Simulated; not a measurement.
Start from AgI in the rock salt structure (space group Fm-3m, No. 225; a = 6.031 Å; a model cell, its experimental status unchecked). Axes: x, y, z lie along the cube axes.

Now apply this change: tensile biaxial strain of 1.12 % in the plane normal to [001], as in epitaxy on a mismatched substrate; the out-of-plane cell vector and the atoms relax.

Levels (PAW): PBE-D3(BJ) (420 eV, no SOC); PBE+SOC (420 eV, with spin-orbit coupling).

The geometry is relaxed with PBE-D3(BJ).

- PBE-D3(BJ) band gap: 0.49 eV
- PBE-D3(BJ) gap character: indirect, N → M
- PBE-D3(BJ) smallest direct gap: 2.44 eV

With PBE+SOC at the same geometry, the band gap falls by 0.19 eV, from 0.49 eV to 0.30 eV; the gap character stays indirect, N → M; the smallest direct gap decreases by 0.36 eV to 2.08 eV.

Single points use the geometry relaxed with PBE-D3(BJ). The spin-orbit shifts are approximate. With I present, leaving out spin-orbit coupling can change the band edges. Whether these cells are dynamically stable was not tested. The base started in Pnma and relaxed to Fm-3m at this level. This is not the structure that AgI has at room temperature and ambient pressure. k-point labels follow each cell's own Brillouin zone.
